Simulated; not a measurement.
Input and output of a self-consistent single point for H2 (P1, 4 atoms in the cell) (unnamed code).

Level of theory: HSE06, default PAW files made with PBE (plane waves; the unnamed code).

```
H2
1.0
    2.62348    -2.56691     0.00000
    2.62348     2.56691     0.00000
    0.00000     0.00000     4.14182
H
4
Direct
  0.94505   0.04613   0.06493
  0.05047   0.95008   0.93556
  0.55000   0.45665   0.56181
  0.45448   0.54714   0.43770
```

Reference input (self-consistent single point, DFT, HSE06, plane waves, default PAW files made with PBE): basis.ecutwfc = 420 eV; kpoints.mp_grid.grid = 5 5 4; hamiltonian.xc = hse06; hamiltonian.pseudopotentials = {kind: paw} (the program's default PAW files); scf.occupations.method = fixed. This run's input differs from it in these lines:

Unnamed-code input:
```diff
@@ -14,3 +14,3 @@
   mp_grid:
-    grid: [5, 5, 4]
+    grid: [6, 6, 6]
 hamiltonian:
```

The program printed (abridged):

```
   [... inner SCF lines left out ...]
SCF 1 stopped early in 2 iterations: F = -63.476611 eV  dr2 = 3.13e-5
Functional: x = pbe(κ = 0.804, μ = 0.2195149727645171) + 0.25 (exact − pbe) at short range (hse, ω = 0.20786987370883472 Å⁻¹), c = pbe(β = 0.06672455060314922); HSE06 as pw.x's `hse` composes it (authors' and Libxc's form: `xc: wpbeh`)
Exchange kernel: α = 0.2500, screened, ω = 0.2079 Å⁻¹, Wigner–Seitz truncation, v(0) = 1046.5603 eV·Å³, q-mesh 6×6×6, nearest image of the exchange supercell L = 22.02 Å, pair-density grid 15×15×18, without the augmentation charges, whose exchange [...]
SCF 2 converged in 5 iterations: F = -63.580966 eV  dr2 = 4.20e-8
hybrid outer 1: dexx = +4.481e-4 eV, tail = 9.00e-7 eV
Exchange kernel: α = 0.2500, screened, ω = 0.2079 Å⁻¹, Wigner–Seitz truncation, v(0) = 1046.5603 eV·Å³, q-mesh 6×6×6, nearest image of the exchange supercell L = 22.02 Å, pair-density grid 15×15×18, without the augmentation charges, whose exchange [...]
SCF 3 converged in 3 iterations: F = -63.580982 eV  dr2 = 1.34e-10
hybrid outer 2: dexx = +1.135e-8 eV, tail = 4.81e-10 eV, Δε = 4.52e-4 eV (about 1.02e-5 eV left of the loop's levels), ΔF = 4.93e-4 eV/Å (tail 7.10e-5)
the search or the solves at the SCF's close seem to have found levels that the self-consistency loop had missed (the run counts 1) …
hybrid SCF converged: 2 outer / 8 inner (+2 warm-up), last move |dexx| = 1.14e-8 eV, tail = 4.81e-10 eV
Stability not checked (fock_operator)
Free energy (F): -63.580983 eV
Frozen-core exchange: fock
Internal energy: -63.580983 eV  (E = F + TS)
E sigma→0 (E₀):  -63.580983 eV
Fermi energy:    -9.739593 eV
--- Forces (eV/Å), atoms counted from 1 ---
   [... lines left out ...]
  atom   4  H     -0.03494269     1.22206140    -1.31810015
--- Stress (GPa, compression-positive) ---
        0.094467      -0.045946       0.050449
       -0.045947       1.722646      -1.808625
        0.050449      -1.808625       2.057227
  P = ⅓ Tr σ = 1.2914 GPa (12.914 kbar)
  The stress holds the Pulay correction. Without it, at fixed plane waves, as pw.x and ABINIT print it: P = 1.1541 GPa
```

The run converged, with 10 iterations in all over 3 SCF loops. Against the reference run the free energy is nearly the same (within 1 meV/atom), the pressure stays at 1.29 GPa, the largest force stays at 1.798 eV/Å and the gap on the mesh goes from 11.097 to 10.97 eV.

The starting cell comes from a database of computed structures (which also holds hypothetical and non-ambient phases and stackings), without a prior relaxation at this level. Its atoms were displaced at random from the sites of space group no. 64. Forces in this geometry exceed 1 eV/Å. The unnamed code's pressure includes its estimate of the finite-basis (Pulay) stress.

Cost on one core of a shared machine: roughly 4 min.
